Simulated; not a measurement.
Adsorption energy and surface dipole of H on the unreconstructed (0001) surface of Ti2AlC (top plane Al), one in a 2x2 cell, started at the site 'bridge Al-Al (span 3.1 Å)', worked from the runs' numbers; total energies count from the potentials' own zero.

The numbers are results of PBE (plane waves to 420 eV, PAW), not measurements.

Set-up: 37 atoms, 13.7 Å thick at the start under the adsorbate; mesh 5x5x1; 0.1 eV smearing; dipole correction on; 16 atoms held, the rest relaxed; held to the start's symmetry, so lower structures may exist; no spin, no spin-orbit, no U, no dispersion correction.

```csv
quantity,value
slab with the adsorbate,-48486.067 eV
"clean slab, same cell and mesh",-48470.461 eV
"reference, ½ H2(g)",-15.872 eV
area of the cell,32.56 Å²
shift of the top vacuum level on adsorption,0.054 eV
```

**Question.** What is the adsorption energy against this reference?

**Answer.** E(slab + adsorbate) − E(slab) − E(reference) = 0.27 eV, so the adsorbate is less stable on the surface than in the reference, at a coverage of 3.07 a nm².

**Question.** What dipole does the adsorbate add along the outward normal (Helmholtz relation, ε₀ = 0.005526 e/(V·Å))?

**Answer.** p = −ε₀·A·ΔV = -0.010 e·Å = -0.05 D; its negative end points to the vacuum, which raises the vacuum level.
